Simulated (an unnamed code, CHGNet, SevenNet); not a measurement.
**ZnSnP2 (I-42d, No. 122, 8 atoms in the cell; start mp-4175): properties by level of theory**

```csv
level (code),equilibrium lattice constant a (Å),lattice parameter c (Å)
CHGNet 0.3.0,5.679,11.515
SevenNet-0,5.715,11.414
SevenNet-l3i5,5.704,11.454
r²SCAN (unnamed code),5.651,11.327
r²SCAN+rVV10 (unnamed code),5.631,11.286
```

Caveats: the relaxation could not lower the start's symmetry, so the cell can be a saddle point above a distorted one (CHGNet 0.3.0, SevenNet-0, SevenNet-l3i5). The unnamed code's density-functional and Hartree–Fock values are scalar-relativistic unless marked +SOC, with PAW data made under PBE.

Static lattice: no zero-point or thermal effects.

A start named mp-… is a Materials Project structure, which need not be a measured phase.

The unnamed code is a program for electronic structure.
